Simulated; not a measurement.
What holes 5.0×10^21 cm⁻³ does to ZrO2

The parent structure is ZrO2 (space group P4_2/nmc, No. 137; a = 3.584 Å, c = 5.179 Å).

It is then changed as follows: 0.333 holes added to each cell, a density of 5.0×10^21 cm⁻³, with a uniform compensating background at fixed cell and a 300 K Fermi–Dirac width.

Method: PBEsol/PAW, without spin-orbit coupling, earlier PAW set. Settings: 13×13×9 k-points, 0.0259 eV Fermi–Dirac smearing.

```json
[
 {"quantity": "gap between the host's bands", "base": "4.00 eV", "changed": "4.10 eV", "shift": "+0.10 eV"},
 {"quantity": "gap character", "base": "indirect, M–Γ (56 % along) → Γ", "changed": "indirect, A → Γ", "shift": "–"},
 {"quantity": "largest internal atomic displacement", "base": "–", "changed": "0.029 Å", "shift": "–"},
 {"quantity": "Fermi level relative to the doped band's edge (positive inside the band; to 0.05 eV)", "base": "–", "changed": "+0.15 eV", "shift": "–"}
]
```

Final structure:

```
CELL_PARAMETERS angstrom
      3.58446     0.00000     0.00000
      0.00000     3.58446     0.00000
      0.00000     0.00000     5.17872
ATOMIC_POSITIONS crystal
  Zr 0.00000 0.00000 0.00000
  Zr 0.50000 0.50000 0.50000
  O  0.00000 0.50000 0.20677
  O  0.00000 0.50000 0.70677
  O  0.50000 0.00000 0.29323
  O  0.50000 0.00000 0.79323
```
Cell charge +0.332691.

Charged cell with a jellium background: band edges are those of the host's band count, energies are not comparable with the neutral cell, and many-body gap narrowing is missing. Whether these cells are dynamically stable was not tested. This is not the structure that ZrO2 has at room temperature and ambient pressure.
